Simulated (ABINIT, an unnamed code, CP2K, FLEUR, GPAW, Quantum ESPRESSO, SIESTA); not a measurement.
**Code comparison for BaP₄Pd₂ (I4/mmm, 7 atoms in the cell)**

Self-consistent single point.

```
Ba(P2Pd)2
1.0
   -3.42191     3.42191     2.98690
    3.42191    -3.42191     2.98690
    3.42191     3.42191    -2.98690
Ba P Pd
1 4 2
Cartesian
  0.00000   0.00000   0.00000
  3.42191   1.87391   0.00000
  0.00000   1.54800   2.98690
  1.54800   0.00000   2.98690
  1.87391   3.42191   0.00000
  0.00000   3.42191   1.49345
  3.42191   0.00000   1.49345
```

Shared settings, as the unnamed code writes them: kpoints.mp_grid.grid = 6 6 6; scf.occupations.method = fermi_dirac; scf.occupations.width = 0.136 eV. Potentials and cutoffs stand in the table.

| code | model | pressure (GPa) | largest force (eV/Å) | cutoff |
|---|---|---|---|---|
| unnamed code | PBEsol, PAW files made with PBE | -2.54 | 0.374 | default |
| GPAW | PBEsol, GPAW PAW datasets PBEsol (made by gpaw-setup) | -1.82 | 0.378 | 550 eV |
| FLEUR | PBEsol, all-electron FLAPW (FLEUR), scalar-relativistic valence | – | 0.379 | Kmax 4.5 1/bohr |
| ABINIT | PBEsol, PAW (JTH v2.0 PBE PAW, files made for PBE) | -2.12 | 0.397 | 24 Ha |
| CP2K | PBEsol, GPW, DZVP-MOLOPT-SR-GTH basis, GTH-PBE potentials (GTH_POTENTIALS) | -0.88 | 0.442 | grid 500 Ry |
| SIESTA | GGA PBEsol, numerical atomic orbitals DZP, PseudoDojo PBEsol standard norm-conserving potentials (rewritten from UPF to PSML) | 1.02 | 0.598 | grid 400 Ry |
| Quantum ESPRESSO | PBEsol, GBRV 1.5 ultrasoft (PBESOL) pseudopotentials | -2.24 | 0.341 | 40 Ry |

A dash marks a value that a program does not give, or that is left out as unsure.

On the unnamed code's run: spin polarisation is off.

The spread over the programs that give each value: pressure within 3.56 GPa; largest force within 0.257 eV/Å.

CP2K and SIESTA use small atom-centred bases, whose incompleteness enters pressures, forces and empty levels differently from a plane-wave cutoff. FLEUR treats all electrons, but the usual bases taken here (sphere radii, linearisation, local orbitals, empty states) were not tested for convergence, so the values are no reference for the others. The unnamed code's pressure is given at a fixed set of plane waves, as the other plane-wave codes print theirs. In the pressure, CP2K (by 1.30) and SIESTA (by 3.20) lie more than 1 GPa from the median of the plane-wave programs. In the largest force, SIESTA lies furthest from the plane-wave programs.

The starting cell comes from a database of computed structures (which also holds hypothetical and non-ambient phases and stackings), without a prior relaxation at this level.

Keys are those of the unnamed code.
